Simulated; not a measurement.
Subject: the strain energy of Ti2O3, cell A over cell B. The value is E(A) − E(B), in meV per atom.

A: Ti2O3 (corundum, R-3c), 30 atoms in the cell, strained: lattice held at the given values; metallic (partly filled levels) with PBE; spin state with PBE: run without spin, k-point mesh 7×7×2 on the run's own vectors.
```yaml
crystal:
  lattice:
    - [5.04390, 0.00000, 0.00000]
    - [-2.52195, 4.36815, 0.00000]
    - [0.00000, 0.00000, 14.12292]
  atoms:
    - { symbol: Ti, position: [0.66667, 0.33333, 0.17827] }
    - { symbol: Ti, position: [0.66667, 0.33333, 0.48840] }
    - { symbol: Ti, position: [0.33333, 0.66667, 0.32173] }
    - { symbol: Ti, position: [0.00000, 0.00000, 0.34493] }
    - { symbol: O, position: [0.64621, 0.66667, 0.41667] }
    - { symbol: O, position: [0.68712, 0.00000, 0.25000] }
    - { symbol: O, position: [0.33333, 0.97954, 0.41667] }
    - { symbol: O, position: [0.00000, 0.68712, 0.25000] }
    - { symbol: O, position: [0.02046, 0.35379, 0.41667] }
    - { symbol: O, position: [0.31288, 0.31288, 0.25000] }
    - { symbol: Ti, position: [0.33333, 0.66667, 0.51160] }
    - { symbol: Ti, position: [0.33333, 0.66667, 0.82173] }
    - { symbol: Ti, position: [0.00000, 0.00000, 0.65507] }
    - { symbol: Ti, position: [0.66667, 0.33333, 0.67827] }
    - { symbol: O, position: [0.31288, 0.00000, 0.75000] }
    - { symbol: O, position: [0.35379, 0.33333, 0.58333] }
    - { symbol: O, position: [0.00000, 0.31288, 0.75000] }
    - { symbol: O, position: [0.66667, 0.02046, 0.58333] }
    - { symbol: O, position: [0.68712, 0.68712, 0.75000] }
    - { symbol: O, position: [0.97954, 0.64621, 0.58333] }
    - { symbol: Ti, position: [0.00000, 0.00000, 0.84493] }
    - { symbol: Ti, position: [0.00000, 0.00000, 0.15507] }
    - { symbol: Ti, position: [0.66667, 0.33333, 0.98840] }
    - { symbol: Ti, position: [0.33333, 0.66667, 0.01160] }
    - { symbol: O, position: [0.97954, 0.33333, 0.08333] }
    - { symbol: O, position: [0.02046, 0.66667, 0.91667] }
    - { symbol: O, position: [0.66667, 0.64621, 0.08333] }
    - { symbol: O, position: [0.33333, 0.35379, 0.91667] }
    - { symbol: O, position: [0.35379, 0.02046, 0.08333] }
    - { symbol: O, position: [0.64621, 0.97954, 0.91667] }
```

B: Ti2O3 (corundum, R-3c), 30 atoms in the cell, strained: lattice held at the given values; metallic (partly filled levels) with PBE; spin state with PBE: run without spin, k-point mesh 7×7×2 on the run's own vectors.
```xyz
30
Lattice="5.1438 0.0000 0.0000 -2.5719 4.4547 0.0000 0.0000 0.0000 13.5796" Properties=species:S:1:pos:R:3 pbc="T T T"
Ti     2.5719     1.4849     2.4375
Ti     2.5719     1.4849     6.6156
Ti     0.0000     2.9698     4.3523
Ti     0.0000     0.0000     4.7008
O      1.6097     2.9698     5.6582
O      3.5342     0.0000     3.3949
O     -0.8048     4.3638     5.6582
O     -1.7671     3.0607     3.3949
O     -0.8048     1.5758     5.6582
O      0.8048     1.3940     3.3949
Ti     0.0000     2.9698     6.9641
Ti     0.0000     2.9698    11.1421
Ti     0.0000     0.0000     8.8789
Ti     2.5719     1.4849     9.2273
O      1.6097     0.0000    10.1847
O      0.9622     1.4849     7.9215
O     -0.8048     1.3940    10.1847
O      3.3767     0.0909     7.9215
O      1.7671     3.0607    10.1847
O      3.3767     2.8789     7.9215
Ti     0.0000     0.0000    11.4906
Ti     0.0000     0.0000     2.0890
Ti     2.5719     1.4849    13.4054
Ti     0.0000     2.9698     0.1742
O      4.1816     1.4849     1.1316
O     -1.6097     2.9698    12.4480
O      1.7671     2.8789     1.1316
O      0.8048     1.5758    12.4480
O      1.7671     0.0909     1.1316
O      0.8048     4.3638    12.4480
```

Computed with an electronic-structure code (plane waves, PAW), its PAW set soft_1, cutoff 420 eV, 500 eV for r2SCAN. The structures are at rest with PBE, within the held lattices; other levels are single points on them. Neutral cells; Fermi-Dirac smearing of at most 0.05 eV in the solids, energies taken to zero width. The lattices are those relaxed with PBE or held as stated, so at other levels the solids can be strained, which adds to the spread. Larger cells are relaxed from a start prepared with the learned potential CHGNet till forces fall under 0.03 eV/Å, which some starts already meet. A dispersion term (D3(BJ), or D4 for r2SCAN) was computed beside these levels and is taken off wherever the name lacks it. Space groups of crystals are read within 0.01 Å. No zero-point or thermal terms. Cells are local rest points, mostly with their start's symmetry.

### Question
Give the value at the level PBE.

### Answer
-3 meV/atom for A less B, too close to call.

### Question
What do the other levels give, and how wide is the spread?

### Answer
```tsv
Functional	value (meV/atom)	less PBE
r2SCAN	2	5
```

The levels shown span 5 meV/atom, from PBE (-3) to r2SCAN (2).

The program is a quantum-chemistry and plane-wave code.
